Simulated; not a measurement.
Strongest site found for Sc on several surfaces, against an atom of hcp Sc.

Host crystals: rock-salt TaC, a metal or without a clear band gap; rock-salt TiC, a metal or without a clear band gap; hexagonal WC, a metal or without a clear band gap; rock-salt ZrN, a metal or without a clear band gap (PBE).

Calculation: PBE (plane waves to 420 eV, PAW).

Counted are starts at which the adsorbate stayed whole and on top. Thin slabs; no dispersion, zero-point or thermal terms; no starting magnetic moments. Negative values mean that Sc is held more strongly than in its own metal; at a positive value it can still be bound against a free atom.

```
surface, area an adsorbate                   bonded to  E_ads (eV)  shortest bond to the host (Å)
------------------------------------------  ----------  ----------  -----------------------------
rock-salt ZrN (100) (N + Zr on top), 42 Å²    N + 4 Zr         [?]                           2.06
hexagonal WC (0001) (W on top), 30 Å²              3 W        0.29                           2.79
bcc W (110), 29 Å²                                 4 W       -0.55                            [?]
rock-salt TiC (100) (C + Ti on top), 38 Å²  2 C + 2 Ti         [?]                           2.22
hcp Ru (0001), 26 Å²                              3 Ru         [?]                           2.54
rock-salt TaC (100) (C + Ta on top), 40 Å²    C + 4 Ta        1.09                           2.09
bcc Mo (110), 28 Å²                               4 Mo         [?]                           2.69
```

Question: Some entries are withheld; supply them.

Answer: 
- rock-salt ZrN (100) (N + Zr on top), 42 Å², E_ads (eV): 1.31
- bcc W (110), 29 Å², shortest bond to the host (Å): 2.72
- rock-salt TiC (100) (C + Ti on top), 38 Å², E_ads (eV): 0.98
- hcp Ru (0001), 26 Å², E_ads (eV): -1.15
- bcc Mo (110), 28 Å², E_ads (eV): -0.35
